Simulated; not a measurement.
**A N vacancy (surface) in a 2x2 cell of the 1x1 (10-10) surface of wurtzite AlN (cut with top plane Al + N)**

Calculation: r2SCAN, at the PBE geometry and the start's symmetry (plane waves to 500 eV, PAW).

Set-up: 63 atoms, 8.9 Å thick at the start (thin: gaps and levels are the slab's own); mesh 3x2x1; 0.01 eV smearing; dipole correction on; single point; on the structure that PBE left under its start's symmetry; spin-polarised from one start with parallel moments (other orders not tried), ending with about 1.0 μB a cell; orders that need a larger cell were not tried, no spin-orbit, no U. The program's check for a lower electronic state was not made.

```
Property                                                                              Value
----------------------------------------------------------------------------------  -------
formation energy against ½ N2(g) at the same level                                  3.91 eV
change of the step from the bottom to the top vacuum level, against the clean slab  0.32 eV
magnetic moment of the cell                                                         1.00 μB
```
